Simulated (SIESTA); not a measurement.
SIESTA run on a (001) slab of Tl2Pd (cut from a parent of space group no. 15; 6 atoms in the cell): self-consistent single point.

Level of theory: GGA PBEsol, numerical atomic orbitals DZP, PseudoDojo PBEsol standard norm-conserving potentials (rewritten from UPF to PSML) in SIESTA.

The change in words: vacuum of 5 angstrom (first run: 14 Å). Reference geometry:
```
CELL_PARAMETERS angstrom
      5.58512     0.00000     0.00000
     -4.12285     5.39030     0.00000
      0.00000     0.00000    16.96089
ATOMIC_POSITIONS crystal
  Pd 0.67882 0.83861 0.56542
  Pd 0.10086 0.05123 0.43458
  Tl 0.08151 0.70685 0.54355
  Tl 0.69817 0.18299 0.45644
  Tl 0.27613 0.30416 0.58729
  Tl 0.50355 0.58568 0.41271
```

Reference input (self-consistent single point, DFT, GGA PBEsol, numerical atomic orbitals DZP, PseudoDojo PBEsol standard norm-conserving potentials (rewritten from UPF to PSML)): XC.functional = GGA; XC.authors = PBEsol; potentials = PseudoDojo PBEsol standard; PAO.BasisSize = DZP; PAO.EnergyShift = 0.01 Ry; MeshCutoff = 350 Ry; kgrid.MonkhorstPack = 4 3 1; OccupationFunction = FD; ElectronicTemperature = 100 meV; MaxSCFIterations = 150; SCF.Mixer.Method = Broyden; SCF.Mixer.Weight = 0.1. This run's input differs from it in these lines:

```diff
@@ -14,3 +14,3 @@
     -7.791064912   10.186198288    0.000000000
-     0.000000000    0.000000000   32.051440709
+     0.000000000    0.000000000   15.043915036
 %endblock LatticeVectors
@@ -18,8 +18,8 @@
 %block AtomicCoordinatesAndAtomicSpecies
-     0.333834328    4.520368228    9.589993633  1
-     0.352086239    0.276129103    7.370796602  1
-    -2.458968231    3.810114821    9.219092847  2
-     3.144888798    0.986382510    7.741697388  2
-     0.288240679    1.639493303    9.960894419  2
-     0.397679888    3.157004027    6.999997581  2
+     0.333834328    4.520368228    5.089998519  1
+     0.352086239    0.276129103    2.870802950  1
+    -2.458968231    3.810114821    4.719092367  2
+     3.144888798    0.986382510    3.241701141  2
+     0.288240679    1.639493303    5.460896711  2
+     0.397679888    3.157004027    2.500000289  2
 %endblock AtomicCoordinatesAndAtomicSpecies
```

Log, with long lists cut:

```
        iscf     Eharris(eV)        E_KS(eV)     FreeEng(eV)     dDmax    Ef(eV) dHmax(eV)
   scf:    1   -13927.278884   -13934.317873   -13934.414008  0.946890 -3.761533  5.503836
   scf:    2   -13937.859139   -13936.285016   -13936.394690  0.040631 -3.753856  3.608895
   scf:    3   -13937.703470   -13937.409036   -13937.547489  0.071982 -3.757463  1.892951
   scf:    4   -13934.744072   -13936.716115   -13936.836600  0.119048 -4.028495  4.701423
   scf:    5   -13937.819766   -13937.745267   -13937.891517  0.056820 -3.912576  0.352916
   [... 3 lines left out ...]
   scf:    9   -13937.766761   -13937.768450   -13937.913376  0.001548 -3.923587  0.053023
   scf:   10   -13937.769429   -13937.769172   -13937.913417  0.001098 -3.925469  0.051535
   scf:   11   -13937.768828   -13937.769054   -13937.913547  0.000470 -3.923580  0.000890
   scf:   12   -13937.769063   -13937.769058   -13937.913548  0.000043 -3.923540  0.000652
SCF Convergence by DM+H criterion
max |DM_out - DM_in|         :     0.0000427962
max |H_out - H_in|      (eV) :     0.0006524605
SCF cycle converged after 12 iterations

Using DM_out to compute the final energy and forces

siesta: E_KS(eV) =           -13937.7691

siesta: E_KS - E_eggbox =    -13937.7691

siesta: Atomic forces (eV/Ang):
     1    0.158747   -0.216461   -0.533287
     2   -0.157925    0.216984    0.533345
     3    0.009851    0.206077    0.128288
     4   -0.009833   -0.205840   -0.128282
     5   -0.156339    0.134081    0.560403
     6    0.156305   -0.134028   -0.560157
   Tot    0.000806    0.000814    0.000311
   Max    0.560403
   Res    0.292833    sqrt( Sum f_i^2 / 3N )
   Max    0.560403    constrained

   [... lines left out ...]
siesta: FreeEng =    -13937.913548
   [... lines left out ...]
siesta:     0.022783    0.005576    0.000686
siesta:     0.005576    0.025908    0.000543
siesta:     0.000687    0.000544    0.000851

siesta: Cell volume =        239.666914 Ang**3

siesta: Pressure (static):
siesta:                Solid            Molecule  Units
siesta:          -0.00017986         -0.00018111  Ry/Bohr**3
siesta:          -0.01651404         -0.01662852  eV/Ang**3
siesta:         -26.45840814        -26.64182565  kBar
```

The run converged in 12 iterations. Against the reference run the free energy goes down by 10.4 meV/atom and the largest force on an atom (length of the vector, not the largest component that the log prints) goes from 0.571 to 0.597 eV/Å.

The starting cell comes from a database of computed structures (which also holds hypothetical and non-ambient phases and stackings), without a prior relaxation at this level. The slab is cut from that crystal, and its faces are unrelaxed. Its lattice was rescaled by up to half a per cent. Spin-orbit coupling is off. Spin polarisation is off. Values carry the incompleteness of an atom-centred basis.

Cost on one core of a shared machine: roughly 30 s.
